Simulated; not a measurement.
Take HgSe in the zinc blende structure (space group F-43m, No. 216; a = 6.260 Å) as the base. Axes: x, y, z lie along the cube axes.

Computed with Kohn–Sham DFT with the PBE functional, run with PAW and 420 eV plane waves, no SOC.

Strains are applied to the cell and any free atomic positions relax.

One change was made to it. Results:

```json
[
 {"quantity": "pressure (mean of the normal stresses, compression positive)", "base": "0.0 GPa", "after": "1.4 GPa"},
 {"quantity": "shortest interatomic distance", "base": "271.1 pm", "after": "268.4 pm"},
 {"quantity": "energy relative to the base (free energy F)", "base": "0 meV/atom", "after": "+4.6 meV/atom"}
]
```

Which change produced these results?
A) uniaxial strain ε_zz = +2.50 %
B) uniaxial strain ε_zz = −3.00 %
C) uniaxial strain ε_zz = −2.50 %

B, uniaxial strain ε_zz = −3.00 %. For comparison, the energy relative to the base in the other runs: uniaxial strain ε_zz = +2.50 % gives +3.1 meV/atom; uniaxial strain ε_zz = −2.50 % gives +3.2 meV/atom.

No phonon test of stability was made. All final runs are without spin polarisation.
